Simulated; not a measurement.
Starting geometry of a relaxation of a model of amorphous Si24O48Al, as a machine-learned potential (CHGNet) left it. It is a model cell: composition and starting density were chosen by hand, and all elements were melted together. Formal charges leave 3 electrons over.

```yaml
crystal:
  lattice:
    - [10.31124, 0.00000, 0.00000]
    - [0.00000, 10.31124, 0.00000]
    - [0.00000, 0.00000, 10.31124]
  atoms:
    - { symbol: Si, position: [0.83798, 0.99126, 0.83148] }
    - { symbol: Si, position: [0.82601, 0.17502, 0.37822] }
    - { symbol: Si, position: [0.78596, 0.86954, 0.34636] }
    - { symbol: Si, position: [0.51542, 0.50536, 0.29995] }
    - { symbol: Si, position: [0.62227, 0.80620, 0.85936] }
    - { symbol: Si, position: [0.12390, 0.11612, 0.40601] }
    - { symbol: Si, position: [0.70686, 0.87950, 0.61694] }
    - { symbol: Si, position: [0.18778, 0.23263, 0.91890] }
    - { symbol: Si, position: [0.02125, 0.91114, 0.22044] }
    - { symbol: Si, position: [0.67094, 0.70266, 0.13797] }
    - { symbol: Si, position: [0.86077, 0.48869, 0.06246] }
    - { symbol: Si, position: [0.32950, 0.25456, 0.52466] }
    - { symbol: Si, position: [0.21225, 0.05128, 0.68340] }
    - { symbol: Si, position: [0.54484, 0.44828, 0.58567] }
    - { symbol: Si, position: [0.24283, 0.57527, 0.35835] }
    - { symbol: Si, position: [0.34952, 0.89127, 0.89536] }
    - { symbol: Si, position: [0.97940, 0.05668, 0.99527] }
    - { symbol: Si, position: [0.98582, 0.40562, 0.32902] }
    - { symbol: Si, position: [0.19857, 0.70945, 0.09833] }
    - { symbol: Si, position: [0.26652, 0.51754, 0.63786] }
    - { symbol: Si, position: [0.46597, 0.16714, 0.94853] }
    - { symbol: Si, position: [0.02777, 0.46239, 0.81399] }
    - { symbol: Si, position: [0.83051, 0.38223, 0.58153] }
    - { symbol: Si, position: [0.66373, 0.29276, 0.14008] }
    - { symbol: O, position: [0.08347, 0.81958, 0.11323] }
    - { symbol: O, position: [0.53353, 0.18603, 0.80764] }
    - { symbol: O, position: [0.69937, 0.83792, 0.21716] }
    - { symbol: O, position: [0.97120, 0.92722, 0.89710] }
    - { symbol: O, position: [0.93057, 0.53077, 0.92387] }
    - { symbol: O, position: [0.56747, 0.52201, 0.44920] }
    - { symbol: O, position: [0.42622, 0.50940, 0.67500] }
    - { symbol: O, position: [0.48913, 0.29073, 0.54723] }
    - { symbol: O, position: [0.11990, 0.47540, 0.35529] }
    - { symbol: O, position: [0.93564, 0.82516, 0.32155] }
    - { symbol: O, position: [0.11768, 0.13043, 0.01750] }
    - { symbol: O, position: [0.69149, 0.43244, 0.64434] }
    - { symbol: O, position: [0.58934, 0.98435, 0.60248] }
    - { symbol: O, position: [0.68397, 0.75867, 0.72053] }
    - { symbol: O, position: [0.25564, 0.61604, 0.51298] }
    - { symbol: O, position: [0.79634, 0.23547, 0.52214] }
    - { symbol: O, position: [0.94011, 0.39557, 0.69597] }
    - { symbol: O, position: [0.25790, 0.20332, 0.39328] }
    - { symbol: O, position: [0.35018, 0.11513, 0.61305] }
    - { symbol: O, position: [0.17014, 0.17033, 0.77409] }
    - { symbol: O, position: [0.24073, 0.36588, 0.58816] }
    - { symbol: O, position: [0.56929, 0.37583, 0.23315] }
    - { symbol: O, position: [0.62901, 0.71451, 0.98669] }
    - { symbol: O, position: [0.10301, 0.36286, 0.90982] }
    - { symbol: O, position: [0.73173, 0.80539, 0.47898] }
    - { symbol: O, position: [0.99524, 0.22428, 0.36667] }
    - { symbol: O, position: [0.55302, 0.63183, 0.21596] }
    - { symbol: O, position: [0.47080, 0.82567, 0.82082] }
    - { symbol: O, position: [0.76891, 0.23444, 0.24631] }
    - { symbol: O, position: [0.57353, 0.18929, 0.06319] }
    - { symbol: O, position: [0.95241, 0.41938, 0.17676] }
    - { symbol: O, position: [0.88239, 0.44857, 0.44224] }
    - { symbol: O, position: [0.24119, 0.69619, 0.25762] }
    - { symbol: O, position: [0.14903, 0.54667, 0.74319] }
    - { symbol: O, position: [0.40052, 0.02344, 0.96542] }
    - { symbol: O, position: [0.24780, 0.92562, 0.77117] }
    - { symbol: O, position: [0.70091, 0.94012, 0.89577] }
    - { symbol: O, position: [0.12576, 0.00078, 0.30228] }
    - { symbol: O, position: [0.33756, 0.26336, 0.96002] }
    - { symbol: O, position: [0.11575, 0.05593, 0.55422] }
    - { symbol: O, position: [0.80412, 0.61645, 0.13654] }
    - { symbol: O, position: [0.30266, 0.79380, 0.00856] }
    - { symbol: O, position: [0.93062, 0.01711, 0.14142] }
    - { symbol: O, position: [0.74391, 0.38344, 0.03712] }
    - { symbol: O, position: [0.36124, 0.48018, 0.31516] }
    - { symbol: O, position: [0.79819, 0.02455, 0.38102] }
    - { symbol: O, position: [0.83124, 0.96616, 0.67498] }
    - { symbol: O, position: [0.86912, 0.13445, 0.90416] }
    - { symbol: Al, position: [0.52443, 0.12723, 0.65329] }
```

All values below come from PBE, scalar-relativistic without spin-orbit coupling (plane waves to 420 eV, PAW). Sampling: the zone centre alone; Fermi-Dirac width 0.02 eV; collinear spin, started from a total moment of 1 μB (at the end a net moment of 1.0 μB). The cell may change its volume and shape.

Cut-offs for bonds: Si-Si 2.60 Å, Si-O 2.16 Å, Si-Al 2.55 Å, O-O 1.58 Å, O-Al 2.24 Å, Al-Al 2.66 Å. Two cations that share two anions don't count as bonded, nor two that share one unless they lie closer than Si-Si 2.38 Å, Si-Al 2.48 Å, Al-Al 2.59 Å.

Task: What does the relaxation do?

Result: The energy falls by 24 meV/atom in 26 steps, and the largest force component goes from 2.31 to 0.026 eV/Å. The calculation finished and met its thresholds. The volume changes by +2.0 %, to 1118.2 Å³ (the energy change holds a step of up to some meV/atom where a fresh plane-wave basis is taken at the new cell). Stress components of up to 0.1 GPa stay. Mean coordination at one set of cut-offs (metal atoms count anions alone where O, N, F or Cl are present): Si 3.96 to 3.96, O 2.06 to 2.06, Al 4.00 to 4.00. A later run seeded with moments kept them.

Task: How do the atoms move (Å, apart from the cell's own change and a common shift)?

Result: 
```json
[
 {"atom": "Si12", "dx": "0.23", "dy": "0.02", "dz": "-0.49"},
 {"atom": "O58", "dx": "0.30", "dy": "-0.43", "dz": "0.06"},
 {"atom": "O44", "dx": "0.34", "dy": "0.27", "dz": "-0.01"},
 {"atom": "O45", "dx": "0.36", "dy": "-0.11", "dz": "-0.21"},
 {"atom": "O32", "dx": "0.35", "dy": "-0.07", "dz": "0.23"},
 {"atom": "O49", "dx": "-0.30", "dy": "0.20", "dz": "-0.18"},
 {"atom": "O38", "dx": "-0.34", "dy": "0.17", "dz": "-0.14"},
 {"atom": "O59", "dx": "-0.10", "dy": "-0.08", "dz": "0.36"},
 {"atom": "Si20", "dx": "0.26", "dy": "-0.26", "dz": "-0.01"},
 {"atom": "O63", "dx": "0.01", "dy": "-0.13", "dz": "0.34"},
 {"atom": "O26", "dx": "-0.24", "dy": "-0.23", "dz": "0.15"},
 {"atom": "O53", "dx": "-0.22", "dy": "0.19", "dz": "0.21"},
 {"atom": "O42", "dx": "-0.25", "dy": "0.10", "dz": "-0.24"},
 {"atom": "O48", "dx": "0.03", "dy": "-0.18", "dz": "0.27"},
 {"atom": "O60", "dx": "0.00", "dy": "0.32", "dz": "0.04"},
 {"atom": "Si22", "dx": "0.22", "dy": "-0.21", "dz": "0.11"},
 {"atom": "O52", "dx": "-0.13", "dy": "0.28", "dz": "0.06"},
 {"atom": "O46", "dx": "-0.10", "dy": "0.18", "dz": "-0.23"},
 {"atom": "Si19", "dx": "-0.29", "dy": "-0.07", "dz": "-0.06"},
 {"atom": "Si13", "dx": "0.12", "dy": "0.28", "dz": "-0.03"},
 {"atom": "O64", "dx": "-0.09", "dy": "0.26", "dz": "0.13"},
 {"atom": "O66", "dx": "-0.25", "dy": "-0.07", "dz": "-0.14"},
 {"atom": "Si21", "dx": "-0.10", "dy": "-0.13", "dz": "0.24"},
 {"atom": "Si7", "dx": "-0.22", "dy": "0.14", "dz": "-0.13"},
 {"atom": "O43", "dx": "0.02", "dy": "0.04", "dz": "-0.28"},
 {"atom": "O27", "dx": "0.13", "dy": "0.00", "dz": "-0.24"},
 {"atom": "O31", "dx": "0.21", "dy": "-0.14", "dz": "0.08"},
 {"atom": "O35", "dx": "0.03", "dy": "-0.23", "dz": "-0.12"},
 {"atom": "O62", "dx": "-0.18", "dy": "0.04", "dz": "0.18"},
 {"atom": "Si14", "dx": "0.18", "dy": "-0.15", "dz": "0.10"},
 {"atom": "O41", "dx": "0.17", "dy": "-0.15", "dz": "0.07"},
 {"atom": "O39", "dx": "0.17", "dy": "-0.15", "dz": "0.06"},
 {"atom": "O29", "dx": "0.15", "dy": "-0.17", "dz": "-0.06"},
 {"atom": "O37", "dx": "-0.03", "dy": "0.21", "dz": "-0.09"},
 {"atom": "O65", "dx": "-0.01", "dy": "-0.02", "dz": "-0.23"},
 {"atom": "Si5", "dx": "-0.19", "dy": "0.12", "dz": "-0.05"},
 {"atom": "O69", "dx": "0.03", "dy": "0.17", "dz": "-0.14"},
 {"atom": "O72", "dx": "0.07", "dy": "-0.15", "dz": "-0.14"},
 {"atom": "O36", "dx": "0.20", "dy": "0.03", "dz": "0.09"},
 {"atom": "O51", "dx": "0.18", "dy": "0.06", "dz": "0.08"},
 {"atom": "Si16", "dx": "-0.13", "dy": "0.10", "dz": "0.10"},
 {"atom": "Si3", "dx": "-0.06", "dy": "0.14", "dz": "-0.13"},
 {"atom": "O30", "dx": "0.06", "dy": "-0.18", "dz": "0.00"},
 {"atom": "O57", "dx": "-0.17", "dy": "0.00", "dz": "0.07"},
 {"atom": "O71", "dx": "-0.10", "dy": "-0.07", "dz": "-0.14"},
 {"atom": "O34", "dx": "-0.12", "dy": "0.09", "dz": "0.10"},
 {"atom": "O40", "dx": "0.05", "dy": "-0.04", "dz": "0.17"},
 {"atom": "O28", "dx": "-0.12", "dy": "-0.11", "dz": "-0.07"},
 {"atom": "Si17", "dx": "0.02", "dy": "-0.15", "dz": "-0.08"},
 {"atom": "Si23", "dx": "0.10", "dy": "-0.07", "dz": "0.12"},
 {"atom": "Si6", "dx": "-0.13", "dy": "0.11", "dz": "0.02"},
 {"atom": "Si8", "dx": "0.09", "dy": "-0.06", "dz": "0.14"},
 {"atom": "O25", "dx": "0.02", "dy": "0.14", "dz": "0.08"},
 {"atom": "O47", "dx": "-0.12", "dy": "0.00", "dz": "-0.11"},
 {"atom": "O70", "dx": "-0.03", "dy": "0.10", "dz": "-0.11"},
 {"atom": "Si1", "dx": "-0.06", "dy": "-0.09", "dz": "-0.09"},
 {"atom": "O54", "dx": "0.01", "dy": "-0.01", "dz": "0.14"},
 {"atom": "O56", "dx": "0.09", "dy": "-0.05", "dz": "0.09"},
 {"atom": "Si10", "dx": "0.07", "dy": "-0.02", "dz": "-0.11"},
 {"atom": "O33", "dx": "0.08", "dy": "-0.10", "dz": "0.04"},
 {"atom": "O50", "dx": "-0.11", "dy": "0.05", "dz": "-0.01"},
 {"atom": "Si2", "dx": "-0.06", "dy": "0.06", "dz": "0.08"},
 {"atom": "Si24", "dx": "-0.06", "dy": "0.10", "dz": "0.02"},
 {"atom": "O55", "dx": "-0.05", "dy": "0.08", "dz": "0.06"},
 {"atom": "Al73", "dx": "-0.09", "dy": "0.06", "dz": "0.02"},
 {"atom": "Si9", "dx": "-0.03", "dy": "0.02", "dz": "0.07"},
 {"atom": "Si18", "dx": "0.05", "dy": "0.00", "dz": "0.07"},
 {"atom": "O68", "dx": "0.05", "dy": "-0.03", "dz": "-0.03"},
 {"atom": "O61", "dx": "-0.04", "dy": "-0.01", "dz": "-0.05"},
 {"atom": "Si11", "dx": "0.03", "dy": "-0.01", "dz": "-0.05"},
 {"atom": "Si4", "dx": "0.02", "dy": "0.04", "dz": "-0.04"},
 {"atom": "O67", "dx": "0.00", "dy": "-0.04", "dz": "-0.02"},
 {"atom": "Si15", "dx": "0.02", "dy": "-0.02", "dz": "-0.01"}
]
```
